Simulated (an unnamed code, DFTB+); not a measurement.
**Wurtzite BN (high-pressure phase): properties by level of theory**

Reference values: lattice constant a 2.55 Å (measured, temperature not stated, no zero-point or thermal correction; as tabulated in Doll et al. (2008), arXiv:0810.5476); lattice parameter c 4.2 Å (measured, temperature not stated, not corrected to a static lattice; as tabulated in Doll et al. (2008), arXiv:0810.5476).

```tsv
level (code)	equilibrium lattice constant a (Å)	lattice parameter c (Å)
DFTB cp2k-nonscc (DFTB+)	2.610	4.319
PBEsol (unnamed code)	2.541	4.203
HSE06 (unnamed code)	2.535	4.191
PBE0 (unnamed code)	2.535	4.191
r²SCAN0 (unnamed code)	2.530	4.184
r²SCANh (unnamed code)	2.538	4.198
```

Differences from the reference values (errors of the level alone only where the reference is corrected to a static lattice):

```
level             lattice constant a (%)  lattice parameter c (%)
----------------  ----------------------  -----------------------
DFTB cp2k-nonscc                   +2.35                    +2.83
PBEsol                             -0.35                    +0.07
HSE06                              -0.59                    -0.21
PBE0                               -0.59                    -0.21
r²SCAN0                            -0.78                    -0.38
r²SCANh                            -0.47                    -0.05
```

Nearest: lattice constant a, not ranked (reference at room or unstated temperature); lattice parameter c, not ranked (reference at room or unstated temperature).

Caveats: this tight-binding set is not self-consistent in the charges (DFTB cp2k-nonscc). The unnamed code's density-functional and Hartree–Fock values are scalar-relativistic unless marked +SOC, with PAW data made under PBE.

Differences are worked out from the printed values. The reference for c is given to one decimal only, so the differences in c of all the density-functional rows lie within its rounding and don't tell these levels apart in accuracy.

The unnamed code is an electronic-structure program.
